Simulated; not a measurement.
The structure below was relaxed with DFT with PBE, PAW potentials and a 420 eV plane-wave cutoff, without spin-orbit coupling, earlier PAW set.

```
Pb
1.0
    3.54659     0.00000     0.00000
   -1.77330     3.07144     0.00000
    0.00000     0.00000     5.84681
Pb
2
Direct
  0.33333   0.66667   0.75000
  0.66667   0.33333   0.25000
```

Problem. Find the space group and the Wyckoff positions.

Solution. Space group P6₃/mmc (No. 194); a = 3.547 Å, b = 3.547 Å, c = 5.847 Å, α = 90.00°, β = 90.00°, γ = 120.00°

```csv
atom,site,symmetry,x,y,z
Pb,2d,-6m2,0.6667,0.3333,0.2500
```

Problem. Describe the coordination.

Solution. The crystal has 2 atoms in its conventional cell. Lattice parameters: a = 3.547 Å, b = 3.547 Å, c = 5.847 Å, α = 90.00°, β = 90.00°, γ = 120.00°. Pb is coordinated by 12 Pb at 3.547–3.569 Å (anticuboctahedral). (Neighbours: up to the widest gap in distance over summed covalent radii, below 1.35, at either atom.)

Stability against distortions was not tested. The cell was made from Re by this change: Re → Pb; the result is a model cell. This is not the structure that Pb has at room temperature and ambient pressure.
